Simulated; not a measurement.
Functionals compared on an hcp Mg slab with (0001) faces (6 atoms a cell, 6 planes), at the in-plane lattice given, in the program (plane waves, PAW). The structure was relaxed with PBE; the other rows are single points on it. Cutoff 420 eV (500 eV for r2SCAN).

End structure:

```xyz
6
Lattice="3.2090 0.0000 0.0000 -1.6045 2.7791 0.0000 0.0000 0.0000 40.5000" Properties=species:S:1:pos:R:3 pbc="T T T"
Mg     0.0000     1.8527     8.0214
Mg     1.6045     0.9264    10.6411
Mg     0.0000     1.8527    13.2253
Mg     1.6045     0.9264    15.7997
Mg     0.0000     1.8527    18.3839
Mg     1.6045     0.9264    21.0036
```

Slab: 6 atoms; k 12x12x1, smearing 0.1 eV, dipole-corrected; all atoms relaxed; start symmetry kept, larger cells not searched; no spin, no spin-orbit, no U. These notes are the PBE run's.

```json
[
 {"functional": "PBE", "work function of the top face (eV)": "3.72", "rough cost of the single point": "–"},
 {"functional": "r2SCAN", "work function of the top face (eV)": "[?]", "rough cost of the single point": "roughly 40 core-seconds"}
]
```

### Question
Complete the blanks.

### Answer

- r2SCAN, work function of the top face (eV): 3.81

The program is a quantum-chemistry and plane-wave code.
